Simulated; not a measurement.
Input and output of a self-consistent single point for NiO (R3m, 4 atoms in the cell) (unnamed code).

Method: PBEsol, harder PAW files (source: dft) made with PBE (plane waves; the unnamed code).

```xyz
4
Lattice="4.1591 2.0795 2.0795 2.0795 4.1591 2.0795 2.0795 2.0795 4.1591" Properties=species:S:1:pos:R:3 pbc="T T T"
Ni     0.0289     0.0289     0.0289
Ni     4.1591     4.1591     4.1591
O      2.0795     2.0795     2.0795
O      6.2386     6.2386     6.2386
```
Moments meant for the start (each program seeds them in its own way; μB, in the order of the atoms Ni Ni O O): 2.0 -2.0 0.0 0.0.

Reference input (self-consistent single point, DFT, PBEsol, plane waves, default PAW files made with PBE): basis.ecutwfc = 420 eV; kpoints.mp_grid.grid = 8 8 8; hamiltonian.xc = pbesol; hamiltonian.pseudopotentials = {kind: paw} (the program's default PAW files); magnetization.spin_polarized = true; scf.occupations.method = fermi_dirac; scf.occupations.width = 0.01 eV. This run's input differs from it in these lines:

Unnamed-code input:
```diff
@@ -12,3 +12,3 @@
 basis:
-  ecutwfc: 420.0
+  ecutwfc: 1395.0
 kpoints:
@@ -20,2 +20,3 @@
     kind: paw
+    source: dft
 magnetization:
```

Output, abridged:

```
SCF iter   1: F=—  HF=-12729.761903 eV  |F-HF|=—  |Δ(HF+E_count)|=         —  Δρ=1.73e-1 (↑1.73e-1 ↓1.72e-1)  dr2=1.94e1  dr2_m=4.22e0  M=0.007 μB ∫|m|=1.481 μB  β_m=0.30  ethr=3.10e-3  ⟨swp⟩=5.0  Hψ=15599  notcnv=0
Mixer restart at iter 1: flushing history
all-band conjugate gradients solve this SCF's bands
preconditioner: auto → Kerker (q_TF=auto, 2.863 Å⁻¹)
spin=Collinear: Kerker preconditioning applied to the charge; magnetization (m = ρ↑ − ρ↓) channel mixes plain (no charge-response kernel on spin).
   [... lines left out ...]
SCF iter  12: F=—  HF=-12729.023658 eV  |F-HF|=—  |Δ(HF+E_count)|=   8.91e-8  Δρ=8.82e-6 (↑5.95e-6 ↓8.82e-6)  dr2=2.91e-8  dr2_m=9.38e-9  M=0.000 μB ∫|m|=2.907 μB  β_m=0.72  ethr=1.50e-9  ⟨swp⟩=2.3  Hψ=5907  notcnv=0  defer=444
SCF iter  13: F=-12729.023658 eV  HF=-12729.023658 eV  |F-HF|=2.17e-8  |Δ(HF+E_count)|=   2.43e-9  Δρ=4.66e-6 (↑4.66e-6 ↓3.53e-6)  dr2=2.24e-8  dr2_m=1.18e-9  M=0.000 μB ∫|m|=2.907 μB  ethr=6.07e-11  ⟨swp⟩=7.8  Hψ=19608  notcnv=0
SCF 1 converged in 13 iterations: F = -12729.023658 eV  dr2 = 2.24e-8
Magnetization: 0.0000 μB (24.0000 up, 24.0000 down)
Absolute magnetization: 2.9088 μB (∫|ρ↑−ρ↓|, with the PAW one-centre terms)
Spin contamination: 1.4309 ħ² per cell (⟨S²⟩ above its minimum at these occupations)
Per-site moments (μB) at R_I (Å): [(1.3088715622781801, 0.8460755444347278), (-1.3115440224106574, 0.8578143749999997), (-0.013911818628134884, 0.8578143749999997), (0.013414055471104204, 0.8460755444347278)]
Free energy (F): -12729.023658 eV
Internal energy: -12729.023658 eV  (E = F + TS)
E sigma→0 (E₀):  -12729.023658 eV
Fermi energy:    14.736937 eV
--- Forces (eV/Å), atoms counted from 1 ---
  atom   1  Ni    -0.28326934    -0.28326934    -0.28326934
  atom   2  Ni     0.17079614     0.17079614     0.17079614
  atom   3  O      0.04624099     0.04624099     0.04624099
  atom   4  O      0.06623824     0.06623824     0.06623824
--- Stress (GPa, compression-positive) ---
       -5.754086      -0.358386      -0.358386
       -0.358386      -5.754086      -0.358386
       -0.358386      -0.358386      -5.754086
  P = ⅓ Tr σ = -5.7541 GPa (-57.541 kbar)
  The stress holds the Pulay correction. Without it, at fixed plane waves, as pw.x and ABINIT print it: P = -5.7616 GPa
```

The run converged in 13 iterations. Against the reference run the pressure hardly changes (-5.79 to -5.75 GPa), the largest force hardly changes (0.489 to 0.491 eV/Å) and the gap on the mesh goes from 0.744 to 0.761 eV.

The starting cell has typed, rounded lattice constants, without a prior relaxation at this level. Its lattice was rescaled by up to half a per cent. One atom was moved a little off its site on purpose. The magnetic order is the one reached from the typed start; others were not searched systematically. The unnamed code's pressure includes its estimate of the finite-basis (Pulay) stress.

Cost on one core of a shared machine: roughly 50 s.
